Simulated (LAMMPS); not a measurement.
Melts of Ag (fcc) with 50 % of Ag sites Pt cooled to 300 K at several rates.

Model: classical MD, pair style eam, the elements' _u3.eam files (universal-3 set of Foiles, Baskes and Daw) (LAMMPS).

```csv
cooling rate (K/s),energy above the crystal,state,density,coordination number of Ag by Pt,rough cost
1e+12,0.025 eV/atom,crystallised,15.8 g/cm³ (one sample),6.14 (counted to 3.38 Å),80 core-minutes
1e+13,0.086 eV/atom,glass,15.5 g/cm³ (one sample),6.55 (counted to 3.62 Å),10 core-minutes
1e+14,0.088 eV/atom,glass,15.5 g/cm³ (one sample),6.45 (counted to 3.62 Å),110 core-seconds
```

Costs are rough and include melting and analysis.

Caution (row 1e+12): the cell keeps the atom count and shape of the starting crystal, which eases freezing.
